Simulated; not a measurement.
A computed series for ZrO2: alloy series

The parent structure is ZrO₂ (space group P4_2/nmc, No. 137; a = 3.584 Å, c = 5.177 Å).

The other end (x = 1) is HfO$_{2}$ (space group P4_2/nmc, No. 137): 10.96 Å³/atom, gap 4.57 eV; this end may not be an ambient phase.

Hf replaces a fraction x of Zr; each row is one arrangement (x, atoms in the cell, starting space group or random), fully relaxed.

Calculations: plane-wave PAW DFT at the PBEsol level (unnamed code 420 eV), no SOC.

Notes on the quantities. gap character: in this cell's own zone, which can be folded; bowing parameter b of this ordering: Eg = [1−x] Eg[0] + x Eg[1] − b x [1−x].

```json
[
 {"change": "base", "density": "6.15 g/cm³", "shortest interatomic distance": "207.4 pm", "gap character": "–", "bowing parameter b of this ordering": "–"},
 {"change": "x(Hf) = 0.25, 12 atoms, Amm2", "density": "7.26 g/cm³", "shortest interatomic distance": "206.4 pm", "gap character": "indirect, k = (0.222, 0.167, -0.167) in the run's primitive reciprocal basis → Γ", "bowing parameter b of this ordering": "0.2 eV"},
 {"change": "x(Hf) = 0.25, 12 atoms, Pmm2", "density": "7.26 g/cm³", "shortest interatomic distance": "206.5 pm", "gap character": "indirect, k = (0.222, 0.400, 0) in the run's primitive reciprocal basis → Γ", "bowing parameter b of this ordering": "0.2 eV"},
 {"change": "x(Hf) = 0.25, 12 atoms, I-42m", "density": "7.26 g/cm³", "shortest interatomic distance": "206.4 pm", "gap character": "indirect, S₀–Γ (33 % along) → Γ", "bowing parameter b of this ordering": "0.1 eV"},
 {"change": "x(Hf) = 0.5, 12 atoms, P2_1/m (arrangement A)", "density": "8.38 g/cm³", "shortest interatomic distance": "206.3 pm", "gap character": "indirect, A → Γ", "bowing parameter b of this ordering": "0.3 eV"},
 {"change": "x(Hf) = 0.5, 12 atoms, P2_1/m (arrangement B)", "density": "8.38 g/cm³", "shortest interatomic distance": "206.2 pm", "gap character": "indirect, C₂ → Γ", "bowing parameter b of this ordering": "0.2 eV"},
 {"change": "x(Hf) = 0.5, 12 atoms, Pmmn", "density": "8.38 g/cm³", "shortest interatomic distance": "206.5 pm", "gap character": "direct at Γ", "bowing parameter b of this ordering": "0.4 eV"},
 {"change": "x(Hf) = 0.75, 12 atoms, P-42m", "density": "9.50 g/cm³", "shortest interatomic distance": "___", "gap character": "___", "bowing parameter b of this ordering": "0.3 eV"},
 {"change": "x(Hf) = 0.75, 12 atoms, I-42m", "density": "9.50 g/cm³", "shortest interatomic distance": "206.1 pm", "gap character": "direct at Γ", "bowing parameter b of this ordering": "0.2 eV"},
 {"change": "x(Hf) = 0.75, 12 atoms, Pmm2", "density": "9.50 g/cm³", "shortest interatomic distance": "206.1 pm", "gap character": "indirect, U → Γ", "bowing parameter b of this ordering": "0.2 eV"}
]
```

Task: Some entries are withheld; estimate them.

Result: 
- x(Hf) = 0.75, 12 atoms, P-42m, shortest interatomic distance: 205.7 pm
- x(Hf) = 0.75, 12 atoms, P-42m, gap character: indirect, Z → Γ

Each cell is one ordered arrangement of few atoms, which overstates ordering effects compared with a random alloy. Spin-orbit coupling, missing from the scalar runs, can matter with Hf. Stability against distortions was not tested. This is not the structure that ZrO2 has at room temperature and ambient pressure. This is not the structure that HfO2 has at room temperature and ambient pressure. Labels are those of the standard path for the cell's own space group.
